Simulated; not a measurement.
Band offset of MgTe/CdTe (110) on MgTe by the potential line-up, from a (110) superlattice of 14 layers of MgTe and 6 of CdTe (both in the zinc blende type), in-plane lattice that of MgTe; the cell holds Mg14Te20Cd6 (MgTe held in this type, which need not be the stable form). Offsets are the edge of CdTe less that of MgTe.

Values marked by level come from PBE (plane waves to 420 eV, PAW); HSE06 (plane waves to 420 eV, PAW). Geometries and values that name no level are of the first. Scalar-relativistic, without spin–orbit coupling; with elements this heavy it can move edges by tenths of an eV. Its k-point mesh 5×4×1, Fermi–Dirac width 0.01 eV. HSE06 ran on meshes of its own (4×3×4); its edges and gaps are taken over the mesh and over extra points off it, mostly where PBE has its edges.

```
quantity (eV)                                          MgTe    CdTe
---------------------------------------------------  ------  ------
valence edge over the bulk's mean potential (HSE06)  -0.962  -0.483
conduction edge over the same (HSE06)                 2.208   0.936
```

In the superlattice the mean electrostatic potential energy in CdTe lies +0.235 eV against that in MgTe (PBE).

Question: Work out the offsets and the type of alignment.

Answer: Valence: -0.483 − (-0.962) + (+0.235) = +0.714 eV. Conduction: 0.936 − (2.208) + (+0.235) = -1.037 eV. The junction is type I (straddling).
